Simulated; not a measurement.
The reference is CsSnI$_{3}$ in the cubic perovskite structure (space group Pm-3m, No. 221; a = 6.271 Å). Axes: x, y, z lie along the cube axes.

Method: PBE, PAW, 420 eV (spin-orbit coupling left out).

A first run, uniaxial strain ε_yy = +1.80 %, gives secant values C11 ≈ 33 GPa and C12 ≈ 5.1 GPa from its stress. A second run applies biaxial strain −2.15 %, plane normal [001], relaxed out of plane.

Task: What does linear elasticity predict for −ε⊥/ε∥ in the second run, and what does the run give?

Result: Linear elasticity: 2 C12/C11 = 0.31. The run gives 0.44; any difference comes from nonlinear terms at these strains and numerical noise.

No phonon test of stability was made. Many cubic perovskites are stable only at high temperature; tilts and polar distortions were not tested.
